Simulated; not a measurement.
Start of a relaxation of bcc W (0 0 1) on tetragonal HfO2 (0 0 1), 2 La on Hf sites of the substrate and one O taken out at each interface (film strained to the substrate, started from cuts of the bulks and a machine-learned relaxation; slabs La4Hf20O38 and W30, which can lie off the formulas), prepared with a machine-learned potential:

```
CELL_PARAMETERS angstrom
      7.20873     0.00000     0.02664
      0.00000     7.20873     0.02297
      1.30077    -0.21493    25.90367
ATOMIC_POSITIONS crystal
  La 0.19821 0.16963 0.03713
  Hf 0.67402 0.25307 0.03117
  Hf 0.35923 0.70093 0.03399
  La 0.84001 0.73110 0.04588
  Hf 0.02259 0.42353 0.15130
  Hf 0.55465 0.45574 0.14403
  Hf 0.08123 0.89816 0.14362
  Hf 0.54437 0.97570 0.13674
  O  0.04691 0.16752 0.12194
  O  0.47850 0.24367 0.09748
  O  0.10129 0.64517 0.10142
  O  0.53576 0.68934 0.10276
  O  0.79868 0.41997 0.09185
  O  0.30895 0.92726 0.08851
  O  0.72348 0.01505 0.07317
  Hf 0.29283 0.23476 0.23813
  Hf 0.75779 0.26713 0.25666
  Hf 0.26423 0.76332 0.25463
  Hf 0.77876 0.73857 0.23710
  Hf 0.91767 0.52632 0.35953
  Hf 0.44086 0.48984 0.34017
  Hf 0.94390 0.98937 0.34169
  Hf 0.40199 0.01750 0.35979
  O  0.01819 0.26828 0.22302
  O  0.56575 0.19297 0.19780
  O  0.05264 0.69790 0.20436
  O  0.51172 0.73542 0.21177
  O  0.89991 0.26896 0.32718
  O  0.49329 0.22623 0.30281
  O  0.99587 0.72841 0.30504
  O  0.41308 0.76892 0.32248
  O  0.29242 0.41909 0.17296
  O  0.77113 0.47985 0.19244
  O  0.27800 0.98266 0.19150
  O  0.79834 0.87671 0.16184
  O  0.28562 0.48789 0.27406
  O  0.70135 0.53053 0.29134
  O  0.20254 0.02765 0.29293
  O  0.79187 0.98939 0.27071
  Hf 0.16824 0.32265 0.44874
  Hf 0.62299 0.35130 0.45491
  Hf 0.12948 0.86624 0.46877
  Hf 0.67562 0.82389 0.44228
  La 0.84466 0.58984 0.56147
  Hf 0.34114 0.56531 0.54894
  Hf 0.03150 0.15819 0.58494
  La 0.54869 0.02669 0.55974
  O  0.89576 0.37800 0.43407
  O  0.43496 0.27836 0.40292
  O  0.94484 0.78198 0.40585
  O  0.38993 0.86074 0.42845
  O  0.38695 0.31874 0.50733
  O  0.86141 0.82459 0.50349
  O  0.29719 0.83722 0.53200
  O  0.18517 0.48974 0.37876
  O  0.64383 0.56990 0.39331
  O  0.13617 0.07715 0.39759
  O  0.67966 0.98149 0.37376
  O  0.14403 0.57157 0.48897
  O  0.58822 0.60218 0.49593
  O  0.08180 0.12488 0.50106
  O  0.65438 0.08562 0.47433
  W  0.78314 0.58520 0.70875
  W  0.97691 0.18849 0.70964
  W  0.38422 0.38943 0.71087
  W  0.58087 0.98634 0.70988
  W  0.18059 0.78394 0.71017
  W  0.69379 0.28865 0.65257
  W  0.88686 0.88672 0.65381
  W  0.29095 0.08901 0.65692
  W  0.49510 0.68393 0.65357
  W  0.10114 0.48442 0.65250
  W  0.75565 0.58508 0.83097
  W  0.95562 0.18631 0.83132
  W  0.35254 0.38816 0.83133
  W  0.55540 0.98718 0.83079
  W  0.15217 0.78878 0.83145
  W  0.66727 0.28709 0.77220
  W  0.86741 0.88547 0.77228
  W  0.26594 0.08655 0.77299
  W  0.46846 0.68718 0.77187
  W  0.06694 0.48676 0.77251
  W  0.71382 0.57747 0.94901
  W  0.92905 0.18731 0.94755
  W  0.34077 0.40161 0.95076
  W  0.52878 0.98201 0.95126
  W  0.13346 0.79380 0.95041
  W  0.63871 0.27989 0.89308
  W  0.83945 0.88259 0.89402
  W  0.24483 0.09190 0.89414
  W  0.43867 0.69224 0.89255
  W  0.04200 0.49047 0.89392
```

Calculation: PBE (plane waves to 420 eV, PAW). No spin–orbit coupling; the runs are not spin-polarised. Its k-point mesh 4×4×1, Fermi–Dirac width 0.05 eV.

Held fixed: cell quantities a, b, gamma; free forces relaxed under 0.04 eV/Å.

What does it relax into, and how much energy is released?

The energy falls by 1.733 eV, and the end has space group P1.

```
CELL_PARAMETERS angstrom
      7.20867    -0.00005     0.03918
     -0.00007     7.20867     0.03820
      1.34535    -0.16061    26.03185
ATOMIC_POSITIONS crystal
  La 0.21702 0.15619 0.03847
  Hf 0.68026 0.24739 0.02743
  Hf 0.40999 0.72017 0.02951
  La 0.86113 0.71033 0.04064
  Hf 0.00211 0.41892 0.15021
  Hf 0.54748 0.42822 0.14011
  Hf 0.05426 0.90156 0.14485
  Hf 0.50168 0.94382 0.14669
  O  0.03134 0.16731 0.11679
  O  0.51590 0.18599 0.10057
  O  0.05470 0.64878 0.10708
  O  0.53667 0.68296 0.10543
  O  0.78659 0.41237 0.08629
  O  0.28684 0.90588 0.09173
  O  0.60177 0.95585 0.02680
  Hf 0.27459 0.24780 0.23986
  Hf 0.73793 0.27493 0.25717
  Hf 0.23808 0.77933 0.25741
  Hf 0.76094 0.74664 0.23921
  Hf 0.89246 0.53363 0.36052
  Hf 0.41922 0.49841 0.34177
  Hf 0.92202 0.99843 0.34454
  Hf 0.38215 0.02420 0.36153
  O  0.99882 0.27507 0.22241
  O  0.54023 0.20013 0.20271
  O  0.03020 0.70951 0.20749
  O  0.49349 0.76769 0.21543
  O  0.88011 0.27691 0.32792
  O  0.47287 0.23824 0.30491
  O  0.97554 0.74017 0.30754
  O  0.39325 0.77698 0.32343
  O  0.27796 0.41346 0.16792
  O  0.74784 0.48670 0.19061
  O  0.24972 0.99105 0.19334
  O  0.77517 0.90220 0.16075
  O  0.26983 0.50120 0.27315
  O  0.68531 0.53925 0.29181
  O  0.18381 0.04034 0.29518
  O  0.77349 0.99778 0.27211
  Hf 0.14782 0.33817 0.44955
  Hf 0.60114 0.35631 0.45558
  Hf 0.10917 0.88161 0.46947
  Hf 0.65733 0.83232 0.44572
  La 0.83904 0.59735 0.56327
  Hf 0.33219 0.58943 0.54448
  Hf 0.05359 0.16748 0.58437
  La 0.55402 0.03948 0.56447
  O  0.87551 0.38609 0.43456
  O  0.41102 0.28711 0.40470
  O  0.92063 0.78992 0.40816
  O  0.37108 0.86239 0.42859
  O  0.36445 0.33357 0.50714
  O  0.84321 0.84292 0.50692
  O  0.28618 0.86421 0.53157
  O  0.16241 0.49985 0.37886
  O  0.62028 0.57617 0.39409
  O  0.11481 0.08401 0.39999
  O  0.65865 0.99282 0.37589
  O  0.12055 0.58863 0.49107
  O  0.58404 0.60635 0.49798
  O  0.05727 0.14320 0.50299
  O  0.63227 0.09350 0.47698
  W  0.81519 0.57681 0.70797
  W  0.01391 0.17686 0.70986
  W  0.41770 0.37597 0.71121
  W  0.61811 0.97763 0.70847
  W  0.21292 0.77727 0.71142
  W  0.73469 0.27880 0.65296
  W  0.92504 0.87870 0.65447
  W  0.31667 0.07720 0.65839
  W  0.49261 0.66710 0.65159
  W  0.15031 0.48126 0.64898
  W  0.79051 0.57608 0.83068
  W  0.99202 0.17754 0.83081
  W  0.39084 0.37851 0.83159
  W  0.58979 0.97734 0.83038
  W  0.18907 0.77812 0.83090
  W  0.70335 0.27766 0.77239
  W  0.90031 0.87581 0.77218
  W  0.30249 0.07907 0.77328
  W  0.50343 0.67753 0.77145
  W  0.10243 0.47814 0.77145
  W  0.75900 0.55984 0.94739
  W  0.96307 0.17126 0.94759
  W  0.37482 0.39595 0.95261
  W  0.56807 0.97354 0.94852
  W  0.16413 0.79152 0.94937
  W  0.67857 0.27464 0.89370
  W  0.87439 0.87492 0.89282
  W  0.27968 0.08224 0.89411
  W  0.47280 0.67854 0.89379
  W  0.07936 0.47932 0.89352
```
